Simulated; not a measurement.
Step by step: energy change on adding Cu to slab B from Cu (fcc)

This concerns the energy change on adding Cu to slab B from Cu (fcc). Reaction: cell B + Cu (fcc) → cell A. Negative: the products are lower in energy.

A: a slab of TiN (rock salt, Fm-3m) cut along (100), 55 atoms, square cell of 9.01 Å (81.2 Å²), symmetry P4mm, 6.3 Å thick under 16 Å of vacuum, in-plane vectors held at the crystal's; planes from bottom to top: Ti9N9 × 3 | Cu, its two faces unlike (dipole correction applied); added, foreign or displaced atoms, above the top plane: Cu bound to 1 N at 1.95 Å; partly filled levels (a metallic host or states in the gap) with PBE; against B it holds Cu more, on a cell with 18 atoms a plane. Spin state of A with PBE: run without spin.

B: a slab of TiN (rock salt, Fm-3m) cut along (100), 54 atoms, square cell of 9.01 Å (81.2 Å²), symmetry P4/mmm, 4.4 Å thick under 16 Å of vacuum, in-plane vectors held at the crystal's; planes from bottom to top: Ti9N9 × 3; all atoms within 0.5 Å of the crystal's sites, so no reconstruction; partly filled levels (a metallic host or states in the gap) with PBE; spin state with PBE: no moments.

Setting: static, neutral cells (PAW) whose structures rest at the PBE level. The program runs with its default PAW set. Other levels take these structures. The lattices are those relaxed with PBE, so at other levels the solids can be strained, which adds to the spread. Larger cells are relaxed from a start prepared with the learned potential CHGNet, on a coarser mesh till forces fall under 0.03 eV/Å, which some starts already meet. A dispersion term (D3(BJ), or D4 for r2SCAN) was computed beside these levels and is taken off wherever the name lacks it. No Hubbard U is applied. Cell A has symmetry P4mm and got no random move, so less symmetric positions, which may lie lower, weren't tried.

Total energies of the cells in eV, at zero smearing width. They compare only within one column; the weights balance every element.

```json
[
 {"cell": "A: TiN(100) slab with Cu", "atoms": "55", "weight": "+1", "PBE": "-84562.40621", "r2SCAN+D4": "-84731.20367"},
 {"cell": "B: TiN(100) slab", "atoms": "54", "weight": "−1", "PBE": "-77939.33925", "r2SCAN+D4": "-78102.16966"},
 {"cell": "Cu (fcc)", "atoms": "1", "weight": "−1", "PBE": "-6625.17461", "r2SCAN+D4": "-6631.41888"}
]
```

PBE: (-84562.40621) − (-77939.33925) − (-6625.17461) = 2.108 eV.

r2SCAN+D4: (-84731.20367) − (-78102.16966) − (-6631.41888) = 2.385 eV.

What follows from the PBE value: Per mole of the reaction as written, 2.108 eV × 96.485 = 203.4 kJ.
